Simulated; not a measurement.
Consider HgTe in the zinc blende structure (space group F-43m, No. 216; a = 6.6507 Å).

(Cell as relaxed with PBE.)

Levels (PAW, earlier PAW set): PBE (420 eV, scalar-relativistic without spin-orbit coupling); r2SCAN (500 eV, without spin-orbit coupling).

Each level relaxes its own structure.

```tsv
base	PBE	r2SCAN
volume per atom	36.77 Å³	35.50 Å³
lattice parameter a	6.651 Å	6.573 Å
band gap	zero	zero
```

Perturbation: Cd takes the place of Hg on all its sites; the structure is relaxed again.

| quantity | PBE | r2SCAN |
|---|---|---|
| electron mass | 0.053 mₑ (at Γ) | [?] |
| band gap | 0.58 eV | [?] |
| lattice parameter a | 6.619 Å | [?] |
| hole mass (degenerate bands, along [100]) | 0.053, 0.57, 0.57 mₑ (at Γ) | [?] |

**Question.** Predict the r2SCAN column.

**Answer.** 
- electron mass, r2SCAN: 0.089 mₑ (at Γ)
- band gap, r2SCAN: 1.16 eV
- lattice parameter a, r2SCAN: 6.559 Å
- hole mass (degenerate bands, along [100]), r2SCAN: 0.092, 0.55, 0.55 mₑ (at Γ)

PBE's band gap lies 0.58 eV below r2SCAN's; PBE's lattice parameter a lies 0.060 Å above r2SCAN's (0.9 %). Neither level is exact; r2SCAN is the comparison here, not a measurement.

Spin-orbit coupling, missing from the scalar runs, can matter with Hg and Te. Effective masses come from finite differences of ±0.01 Å⁻¹. Stability against distortions was not tested. The final runs are not spin-polarised. The zero gap of HgTe is a property of the material: it is a semimetal with inverted bands, whose s-like level at Γ lies below the degenerate p-like levels where filled and empty bands touch.
